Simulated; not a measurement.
**Variants of one calculation on SiF4 (I-43m, 5 atoms in the cell)**

```
CELL_PARAMETERS angstrom
     -2.61171     2.61171     2.61171
      2.61171    -2.61171     2.61171
      2.61171     2.61171    -2.61171
ATOMIC_POSITIONS crystal
  Si 0.00000 0.00000 0.00000
  F  0.00000 0.65750 0.00000
  F  0.34250 0.34250 0.34250
  F  0.65750 0.00000 0.00000
  F  0.00000 0.00000 0.65750
```

Base run A: the program with HSE06, default PAW files made with PBE, self-consistent single point.

Its settings: basis.ecutwfc = 420 eV; kpoints.mp_grid.grid = 6 6 6; hamiltonian.xc = hse06; hamiltonian.pseudopotentials = {kind: paw} (the program's default PAW files); scf.occupations.method = fixed.

The starting cell comes from a database of computed structures (which also holds hypothetical and non-ambient phases and stackings), without a prior relaxation at this level. Its lattice was rescaled by a random factor within 2.5 % of one. In the base run, with a pressure of about 4 GPa the cell is away from its equilibrium volume at this level. The program's pressure includes its estimate of the finite-basis (Pulay) stress.

ΔF is the free energy per atom less that of run A. A dash stands where there is no value to compare (another energy zero or no entropy term, no result, no spin, no clean gap, or a mesh too coarse for one). Total energies depend on the potentials, the functional and any Hubbard or dispersion term, so they are compared only between runs that share all of them.

Runs:
- B: hamiltonian.xc: hse06 → pbesol [PBEsol]
- C: hamiltonian.xc: hse06 → pbe0 [PBE0]
- D: kpoints.mp_grid.grid: 6 6 6 → 5 5 5; kpoints.mp_grid.shift: default → 0.5 0.5 0.5
- E: scf.convergence.dr2_threshold: default (1e-07 eV) → 1e-10 eV
- F: scf.exx.singularity: default → none
- G: scf.mixing.algorithm: default (the program chose MSR1) → msr1
- H: scf.mixing.preconditioner: default (the program chose none) → kerker_dos

```csv
run,ΔF (meV/atom),pressure (GPa),largest force (eV/Å),gap on the mesh (eV),k-points
A,0.00,3.58,0.325,10.447,16
B,–,5.31,0.802,8.039,16
C,–,3.54,0.320,11.231,16
D,-0.01,3.58,0.325,10.789,10
E,0.00,3.58,0.325,10.447,16
F,–,3.57,0.324,10.446,16
G,0.00,3.58,0.325,10.447,16
H,0.00,3.58,0.325,10.447,16
```

Run D against A: The free energy is nearly the same (within 1 meV/atom), the pressure stays at 3.58 GPa, the largest force stays at 0.325 eV/Å and the gap on the mesh goes from 10.447 to 10.79 eV. The bands themselves hardly change: the shifted mesh leaves out Γ, where run A has its lowest conduction level, so run D overestimates the gap.

Run B against A: The pressure goes from 3.58 to 5.31 GPa, the largest force goes from 0.325 to 0.802 eV/Å and the gap on the mesh goes from 10.447 to 8.039 eV.

Keys are those of the program.
